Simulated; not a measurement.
# A computed series for Ag: element substitutions

Start from Ag in the fcc (Cu type) structure (space group Fm-3m, No. 225).

```cif
data_Ag
_chemical_formula_sum 'Ag1'
_space_group_name_H-M_alt 'P 1'
_space_group_IT_number 1
_cell_length_a 2.90281
_cell_length_b 2.90281
_cell_length_c 2.90281
_cell_angle_alpha 60.000
_cell_angle_beta 60.000
_cell_angle_gamma 60.000
loop_
_space_group_symop_operation_xyz
  'x, y, z'
loop_
_atom_site_label
_atom_site_type_symbol
_atom_site_fract_x
_atom_site_fract_y
_atom_site_fract_z
_atom_site_occupancy
Ag1 Ag 0.00000 0.00000 0.00000 1
```

Each row replaces one element on all its sites; cell and atoms are relaxed.

The values are results of an electronic-structure code, r2SCAN, PAW, cutoff 500 eV, without spin-orbit coupling, not measurements.

| variant | shortest interatomic distance | density |
|---|---|---|
| base | 2.903 Å | 10.36 g/cm³ |
| Ag → Cu | 2.529 Å | ? |
| Ag → Cd | 3.131 Å | 8.60 g/cm³ |
| Ag → Rh | 2.687 Å | 12.46 g/cm³ |
| Ag → Au | ? | 18.65 g/cm³ |

Problem. Complete the table.

Solution. 
- Ag → Cu, density: 9.22 g/cm³
- Ag → Au, shortest interatomic distance: 2.916 Å

Stability against distortions was not tested. For Cd in this form, whether it has been made was not checked. All final runs are without spin polarisation. This is not the structure that Cd has at room temperature and ambient pressure.
